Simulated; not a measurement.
The reference is Mg2Ge in the anti-fluorite structure (space group Fm-3m, No. 225; a = 6.364 Å).

Levels (PAW): PBEsol (420 eV, scalar-relativistic without spin-orbit coupling); HSE06+SOC (420 eV, with spin-orbit coupling).

The geometry is relaxed with PBEsol.

| Property | Result |
|---|---|
| PBEsol band gap | 0.08 eV |
| PBEsol valence-band top at Γ | 0.00, 0.00, 0.00 eV |

Problem. Predict the band gap and valence-band top at Γ from HSE06+SOC.

Solution. The band gap grows by 0.36 eV, from 0.08 eV to 0.44 eV; the valence-band top at Γ (three highest Kramers pairs, from the VBM) goes from 0.00, 0.00, 0.00 eV to 0.00, 0.00, -0.21 eV. The threefold valence maximum splits by Δso ≈ 0.21 eV.

Single points use the geometry relaxed with PBEsol. The hybrid gap comes from the SCF mesh plus the semilocal run's edge points and a few special points and is an upper bound. Differences between runs with and without spin-orbit coupling are approximate. Whether these cells are dynamically stable was not tested. A zero or small gap of Mg2Ge can be the functional's error rather than a property of the material.
